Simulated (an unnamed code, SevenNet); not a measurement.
Lattice parameter c of CsGeI3 (R3m, No. 160; start COD 4123710) at several levels of theory

No measured value is used here.

Q: Put these levels in order of the lattice parameter c that they give for CsGeI3 (R3m, No. 160; start COD 4123710), smallest first: PBE (unnamed code), SevenNet-0 (SevenNet), SevenNet-l3i5 (SevenNet).

A: SevenNet-0 (10.702 Å), SevenNet-l3i5 (10.822 Å), PBE (10.963 Å)

SevenNet-0, SevenNet-l3i5, PBE: the relaxation could not lower the start's symmetry, so the cell can be a saddle point above a distorted one. The unnamed code's density-functional and Hartree–Fock values are scalar-relativistic unless marked +SOC, with PAW data made under PBE.

Machine-learned potentials (SevenNet-0, SevenNet-l3i5) are trained on DFT data, which may include these solids.
